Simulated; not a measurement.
Start of a relaxation of (BeTe)7/(CuCl)7 zinc blende (110) superlattice on BeTe:

```yaml
crystal:
  lattice:
    - [4.00514, 0.00000, 0.00000]
    - [0.00000, 5.66318, 0.00000]
    - [0.00000, 0.00000, 27.06761]
  atoms:
    - { symbol: Be, position: [0.00000, 0.00000, 0.00000] }
    - { symbol: Te, position: [0.50000, 0.25000, 0.00000] }
    - { symbol: Be, position: [0.50000, 0.50000, 0.07398] }
    - { symbol: Te, position: [0.00000, 0.75000, 0.07398] }
    - { symbol: Be, position: [0.00000, 0.00000, 0.14797] }
    - { symbol: Te, position: [0.50000, 0.25000, 0.14797] }
    - { symbol: Be, position: [0.50000, 0.50000, 0.22195] }
    - { symbol: Te, position: [0.00000, 0.75000, 0.22195] }
    - { symbol: Be, position: [0.00000, 0.00000, 0.29594] }
    - { symbol: Te, position: [0.50000, 0.25000, 0.29594] }
    - { symbol: Be, position: [0.50000, 0.50000, 0.36992] }
    - { symbol: Te, position: [0.00000, 0.75000, 0.36992] }
    - { symbol: Be, position: [0.00000, 0.00000, 0.44390] }
    - { symbol: Te, position: [0.50000, 0.25000, 0.44390] }
    - { symbol: Cu, position: [0.50000, 0.50000, 0.51533] }
    - { symbol: Cl, position: [0.00000, 0.75000, 0.51533] }
    - { symbol: Cu, position: [0.00000, 0.00000, 0.58421] }
    - { symbol: Cl, position: [0.50000, 0.25000, 0.58421] }
    - { symbol: Cu, position: [0.50000, 0.50000, 0.65308] }
    - { symbol: Cl, position: [0.00000, 0.75000, 0.65308] }
    - { symbol: Cu, position: [0.00000, 0.00000, 0.72195] }
    - { symbol: Cl, position: [0.50000, 0.25000, 0.72195] }
    - { symbol: Cu, position: [0.50000, 0.50000, 0.79083] }
    - { symbol: Cl, position: [0.00000, 0.75000, 0.79083] }
    - { symbol: Cu, position: [0.00000, 0.00000, 0.85970] }
    - { symbol: Cl, position: [0.50000, 0.25000, 0.85970] }
    - { symbol: Cu, position: [0.50000, 0.50000, 0.92857] }
    - { symbol: Cl, position: [0.00000, 0.75000, 0.92857] }
```

The numbers are results of PBE (plane waves to 420 eV, PAW), not measurements. No spin–orbit coupling. Its k-point mesh 6×4×1, Fermi–Dirac width 0.01 eV.

Held fixed: cell quantities a, b, angles; free forces relaxed under 0.02 eV/Å.

**Question.** What does it relax into, and how much energy is released?

**Answer.** The energy falls by 0.474 eV, and the end has space group Pmm2, which the start had and the run cannot lower.

```yaml
crystal:
  lattice:
    - [4.00514, 0.00000, 0.00000]
    - [0.00000, 5.66318, 0.00000]
    - [0.00000, 0.00000, 26.85480]
  atoms:
    - { symbol: Be, position: [0.00000, 0.96523, 0.99734] }
    - { symbol: Te, position: [0.50000, 0.21119, 0.99978] }
    - { symbol: Be, position: [0.50000, 0.45774, 0.07382] }
    - { symbol: Te, position: [0.00000, 0.70791, 0.07173] }
    - { symbol: Be, position: [0.00000, 0.95820, 0.14696] }
    - { symbol: Te, position: [0.50000, 0.20793, 0.14780] }
    - { symbol: Be, position: [0.50000, 0.45793, 0.22195] }
    - { symbol: Te, position: [0.00000, 0.70799, 0.22195] }
    - { symbol: Be, position: [0.00000, 0.95820, 0.29694] }
    - { symbol: Te, position: [0.50000, 0.20793, 0.29610] }
    - { symbol: Be, position: [0.50000, 0.45774, 0.37008] }
    - { symbol: Te, position: [0.00000, 0.70791, 0.37217] }
    - { symbol: Be, position: [0.00000, 0.96523, 0.44657] }
    - { symbol: Te, position: [0.50000, 0.21119, 0.44413] }
    - { symbol: Cu, position: [0.50000, 0.50490, 0.51302] }
    - { symbol: Cl, position: [0.00000, 0.77914, 0.51511] }
    - { symbol: Cu, position: [0.00000, 0.06636, 0.58273] }
    - { symbol: Cl, position: [0.50000, 0.28494, 0.58935] }
    - { symbol: Cu, position: [0.50000, 0.57007, 0.65788] }
    - { symbol: Cl, position: [0.00000, 0.78658, 0.65284] }
    - { symbol: Cu, position: [0.00000, 0.05423, 0.72195] }
    - { symbol: Cl, position: [0.50000, 0.27949, 0.72195] }
    - { symbol: Cu, position: [0.50000, 0.57007, 0.78603] }
    - { symbol: Cl, position: [0.00000, 0.78658, 0.79107] }
    - { symbol: Cu, position: [0.00000, 0.06636, 0.86118] }
    - { symbol: Cl, position: [0.50000, 0.28494, 0.85456] }
    - { symbol: Cu, position: [0.50000, 0.50490, 0.93088] }
    - { symbol: Cl, position: [0.00000, 0.77914, 0.92879] }
```
